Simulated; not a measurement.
A (10,10) MoS2 nanotube, off equilibrium:

```yaml
crystal:
  lattice:
    - [32.00000, 0.00000, 0.00000]
    - [0.00000, 32.00000, 0.00000]
    - [0.00000, 0.00000, 3.18000]
  atoms:
    - { symbol: Mo, position: [0.77244, 0.52863, 0.50000] }
    - { symbol: S, position: [0.72037, 0.54684, 0.00000] }
    - { symbol: S, position: [0.81554, 0.56707, 0.00000] }
    - { symbol: S, position: [0.69511, 0.61265, 0.50000] }
    - { symbol: Mo, position: [0.75026, 0.61142, 0.00000] }
    - { symbol: S, position: [0.77937, 0.66129, 0.50000] }
    - { symbol: Mo, position: [0.70358, 0.68330, 0.50000] }
    - { symbol: S, position: [0.65075, 0.66743, 0.00000] }
    - { symbol: S, position: [0.71585, 0.73973, 0.00000] }
    - { symbol: S, position: [0.59164, 0.70582, 0.50000] }
    - { symbol: Mo, position: [0.63697, 0.73724, 0.00000] }
    - { symbol: S, position: [0.63121, 0.79470, 0.50000] }
    - { symbol: Mo, position: [0.55696, 0.76796, 0.50000] }
    - { symbol: S, position: [0.52355, 0.72406, 0.00000] }
    - { symbol: S, position: [0.53372, 0.82082, 0.00000] }
    - { symbol: S, position: [0.45316, 0.72037, 0.50000] }
    - { symbol: Mo, position: [0.47137, 0.77244, 0.00000] }
    - { symbol: S, position: [0.43293, 0.81554, 0.50000] }
    - { symbol: Mo, position: [0.38858, 0.75026, 0.50000] }
    - { symbol: S, position: [0.38735, 0.69511, 0.00000] }
    - { symbol: S, position: [0.33871, 0.77937, 0.00000] }
    - { symbol: S, position: [0.33257, 0.65075, 0.50000] }
    - { symbol: Mo, position: [0.31670, 0.70358, 0.00000] }
    - { symbol: S, position: [0.26027, 0.71585, 0.50000] }
    - { symbol: Mo, position: [0.26276, 0.63697, 0.50000] }
    - { symbol: S, position: [0.29418, 0.59164, 0.00000] }
    - { symbol: S, position: [0.20530, 0.63121, 0.00000] }
    - { symbol: S, position: [0.27594, 0.52355, 0.50000] }
    - { symbol: Mo, position: [0.23204, 0.55696, 0.00000] }
    - { symbol: S, position: [0.17918, 0.53372, 0.50000] }
    - { symbol: Mo, position: [0.22756, 0.47137, 0.50000] }
    - { symbol: S, position: [0.27963, 0.45316, 0.00000] }
    - { symbol: S, position: [0.18446, 0.43293, 0.00000] }
    - { symbol: S, position: [0.30489, 0.38735, 0.50000] }
    - { symbol: Mo, position: [0.24974, 0.38858, 0.00000] }
    - { symbol: S, position: [0.22063, 0.33871, 0.50000] }
    - { symbol: Mo, position: [0.29642, 0.31670, 0.50000] }
    - { symbol: S, position: [0.34925, 0.33257, 0.00000] }
    - { symbol: S, position: [0.28415, 0.26027, 0.00000] }
    - { symbol: S, position: [0.40836, 0.29418, 0.50000] }
    - { symbol: Mo, position: [0.36303, 0.26276, 0.00000] }
    - { symbol: S, position: [0.36879, 0.20530, 0.50000] }
    - { symbol: Mo, position: [0.44304, 0.23204, 0.50000] }
    - { symbol: S, position: [0.47645, 0.27594, 0.00000] }
    - { symbol: S, position: [0.46628, 0.17918, 0.00000] }
    - { symbol: S, position: [0.54684, 0.27963, 0.50000] }
    - { symbol: Mo, position: [0.52863, 0.22756, 0.00000] }
    - { symbol: S, position: [0.56707, 0.18446, 0.50000] }
    - { symbol: Mo, position: [0.61142, 0.24974, 0.50000] }
    - { symbol: S, position: [0.61265, 0.30489, 0.00000] }
    - { symbol: S, position: [0.66129, 0.22063, 0.00000] }
    - { symbol: S, position: [0.66743, 0.34925, 0.50000] }
    - { symbol: Mo, position: [0.68330, 0.29642, 0.00000] }
    - { symbol: S, position: [0.73973, 0.28415, 0.50000] }
    - { symbol: Mo, position: [0.73724, 0.36303, 0.50000] }
    - { symbol: S, position: [0.70582, 0.40836, 0.00000] }
    - { symbol: S, position: [0.79470, 0.36879, 0.00000] }
    - { symbol: S, position: [0.72406, 0.47645, 0.50000] }
    - { symbol: Mo, position: [0.76796, 0.44304, 0.00000] }
    - { symbol: S, position: [0.82082, 0.46628, 0.50000] }
```

All values below come from PBE (plane waves to 420 eV, PAW). Mesh 1×1×10. No spin polarisation, so a magnetic state wasn't tested. It repeats along c; a and b span vacuum. An idealised model, rolled from the flat sheet. Values not marked SOC lack spin–orbit coupling. Fermi–Dirac width 0.02 eV.

Question: What forces act on the atoms (eV/Å, in the order given)?

Answer: 
```json
[
 {"atom": "Mo1", "Fx": "1.168", "Fy": "0.552", "Fz": "0.000"},
 {"atom": "S2", "Fx": "-0.252", "Fy": "-0.943", "Fz": "0.000"},
 {"atom": "S3", "Fx": "-0.398", "Fy": "0.166", "Fz": "0.000"},
 {"atom": "S4", "Fx": "0.052", "Fy": "-0.975", "Fz": "0.000"},
 {"atom": "Mo5", "Fx": "0.941", "Fy": "0.886", "Fz": "0.000"},
 {"atom": "S6", "Fx": "-0.430", "Fy": "0.035", "Fz": "0.000"},
 {"atom": "Mo7", "Fx": "0.621", "Fy": "1.133", "Fz": "0.000"},
 {"atom": "S8", "Fx": "0.351", "Fy": "-0.911", "Fz": "0.000"},
 {"atom": "S9", "Fx": "-0.420", "Fy": "-0.100", "Fz": "0.000"},
 {"atom": "S10", "Fx": "0.615", "Fy": "-0.758", "Fz": "0.000"},
 {"atom": "Mo11", "Fx": "0.240", "Fy": "1.270", "Fz": "0.000"},
 {"atom": "S12", "Fx": "-0.368", "Fy": "-0.224", "Fz": "0.000"},
 {"atom": "Mo13", "Fx": "-0.164", "Fy": "1.282", "Fz": "0.000"},
 {"atom": "S14", "Fx": "0.819", "Fy": "-0.531", "Fz": "0.000"},
 {"atom": "S15", "Fx": "-0.281", "Fy": "-0.327", "Fz": "0.000"},
 {"atom": "S16", "Fx": "0.943", "Fy": "-0.252", "Fz": "0.000"},
 {"atom": "Mo17", "Fx": "-0.552", "Fy": "1.168", "Fz": "0.000"},
 {"atom": "S18", "Fx": "-0.166", "Fy": "-0.398", "Fz": "0.000"},
 {"atom": "Mo19", "Fx": "-0.886", "Fy": "0.941", "Fz": "0.000"},
 {"atom": "S20", "Fx": "0.975", "Fy": "0.052", "Fz": "0.000"},
 {"atom": "S21", "Fx": "-0.035", "Fy": "-0.430", "Fz": "0.000"},
 {"atom": "S22", "Fx": "0.911", "Fy": "0.351", "Fz": "0.000"},
 {"atom": "Mo23", "Fx": "-1.133", "Fy": "0.621", "Fz": "0.000"},
 {"atom": "S24", "Fx": "0.100", "Fy": "-0.420", "Fz": "0.000"},
 {"atom": "Mo25", "Fx": "-1.270", "Fy": "0.240", "Fz": "0.000"},
 {"atom": "S26", "Fx": "0.758", "Fy": "0.615", "Fz": "0.000"},
 {"atom": "S27", "Fx": "0.224", "Fy": "-0.368", "Fz": "0.000"},
 {"atom": "S28", "Fx": "0.531", "Fy": "0.819", "Fz": "0.000"},
 {"atom": "Mo29", "Fx": "-1.282", "Fy": "-0.164", "Fz": "0.000"},
 {"atom": "S30", "Fx": "0.327", "Fy": "-0.281", "Fz": "0.000"},
 {"atom": "Mo31", "Fx": "-1.168", "Fy": "-0.552", "Fz": "0.000"},
 {"atom": "S32", "Fx": "0.252", "Fy": "0.943", "Fz": "0.000"},
 {"atom": "S33", "Fx": "0.398", "Fy": "-0.166", "Fz": "0.000"},
 {"atom": "S34", "Fx": "-0.052", "Fy": "0.975", "Fz": "0.000"},
 {"atom": "Mo35", "Fx": "-0.941", "Fy": "-0.886", "Fz": "0.000"},
 {"atom": "S36", "Fx": "0.430", "Fy": "-0.035", "Fz": "0.000"},
 {"atom": "Mo37", "Fx": "-0.621", "Fy": "-1.133", "Fz": "0.000"},
 {"atom": "S38", "Fx": "-0.351", "Fy": "0.911", "Fz": "0.000"},
 {"atom": "S39", "Fx": "0.420", "Fy": "0.100", "Fz": "0.000"},
 {"atom": "S40", "Fx": "-0.615", "Fy": "0.758", "Fz": "0.000"},
 {"atom": "Mo41", "Fx": "-0.240", "Fy": "-1.270", "Fz": "0.000"},
 {"atom": "S42", "Fx": "0.368", "Fy": "0.224", "Fz": "0.000"},
 {"atom": "Mo43", "Fx": "0.164", "Fy": "-1.282", "Fz": "0.000"},
 {"atom": "S44", "Fx": "-0.819", "Fy": "0.531", "Fz": "0.000"},
 {"atom": "S45", "Fx": "0.281", "Fy": "0.327", "Fz": "0.000"},
 {"atom": "S46", "Fx": "-0.943", "Fy": "0.252", "Fz": "0.000"},
 {"atom": "Mo47", "Fx": "0.552", "Fy": "-1.168", "Fz": "0.000"},
 {"atom": "S48", "Fx": "0.166", "Fy": "0.398", "Fz": "0.000"},
 {"atom": "Mo49", "Fx": "0.886", "Fy": "-0.941", "Fz": "0.000"},
 {"atom": "S50", "Fx": "-0.975", "Fy": "-0.052", "Fz": "0.000"},
 {"atom": "S51", "Fx": "0.035", "Fy": "0.430", "Fz": "0.000"},
 {"atom": "S52", "Fx": "-0.911", "Fy": "-0.351", "Fz": "0.000"},
 {"atom": "Mo53", "Fx": "1.133", "Fy": "-0.621", "Fz": "0.000"},
 {"atom": "S54", "Fx": "-0.100", "Fy": "0.420", "Fz": "0.000"},
 {"atom": "Mo55", "Fx": "1.270", "Fy": "-0.240", "Fz": "0.000"},
 {"atom": "S56", "Fx": "-0.758", "Fy": "-0.615", "Fz": "0.000"},
 {"atom": "S57", "Fx": "-0.224", "Fy": "0.368", "Fz": "0.000"},
 {"atom": "S58", "Fx": "-0.531", "Fy": "-0.819", "Fz": "0.000"},
 {"atom": "Mo59", "Fx": "1.282", "Fy": "0.164", "Fz": "0.000"},
 {"atom": "S60", "Fx": "-0.327", "Fy": "0.281", "Fz": "0.000"}
]
```
